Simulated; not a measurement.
# How far PBE and r2SCAN part for InP, In interstitial (started 2.41 Å from the nearest host atom)

Start from an 8-atom supercell of InP in the zinc blende structure (space group F-43m, No. 216; a = 5.9598 Å) at its relaxed geometry.

(Cell as relaxed with PBE.)

Levels (PAW, earlier PAW set): PBE (420 eV, no spin-orbit coupling); r2SCAN (500 eV, scalar-relativistic without spin-orbit coupling).

Each level relaxes its own structure.

Modification: a neutral In interstitial (started 2.43 Å from the nearest host atom), atoms relaxed at fixed cell, starting from a slightly rattled geometry.

```tsv
quantity	PBE	r2SCAN
pressure	11.2 GPa	12.3 GPa
final site of the added atom	4 P at 2.68 Å and 6 In at 2.98 Å	4 P at 2.66 Å and 6 In at 2.95 Å
largest displacement of a host atom from its site in the perfect cell	0.10 Å	0.11 Å
```

PBE's pressure lies 1.1 GPa below r2SCAN's; they agree on the final site of the added atom (4 P and 6 In neighbours), with slightly shorter distances in r2SCAN's smaller cell. Neither level is exact; r2SCAN is the comparison here, not a measurement.

In so small a cell the defect repeats every few ångströms: this is an ordered compound, not a dilute defect. The mesh was chosen for an insulator and is coarse for the gapless case. The starting moments were not kept at either level. Both levels start from the same interstitial site, which lies 2.43 Å from the nearest host atom in PBE's cell and 2.41 Å in r2SCAN's smaller one.
